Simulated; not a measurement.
Consider the following.

```yaml
crystal:
  lattice:
    - [2.09690, 1.21064, 10.05098]
    - [-2.09690, 1.21064, 10.05098]
    - [0.00000, -2.42129, 10.05098]
  atoms:
    - { symbol: Y, position: [0.77976, 0.77976, 0.77976] }
    - { symbol: Y, position: [0.22024, 0.22024, 0.22024] }
    - { symbol: Te, position: [0.60870, 0.60870, 0.60870] }
    - { symbol: Te, position: [0.39130, 0.39130, 0.39130] }
    - { symbol: F, position: [0.14610, 0.14610, 0.14610] }
    - { symbol: F, position: [0.85390, 0.85390, 0.85390] }
```

A single point on YOF with a change (O → Te), its geometry relaxed with PBEsol.

Level of theory: PBEsol, PAW, 420 eV (spin-orbit coupling included). k-mesh 9×9×9 (Γ-centred); smearing 0.05 eV (Fermi–Dirac).

### Question
Estimate the band gap.

### Answer
1.63 eV.

### Question
What is the computed smallest direct gap?

### Answer
2.18 eV.

### Question
What is the computed gap character?

### Answer
Indirect, T → F.

Single points use the geometry relaxed with PBEsol. No phonon test of stability was made. The cell was made from YOF by this change: O → Te; the result is a hypothetical phase, not in the database extracts checked.
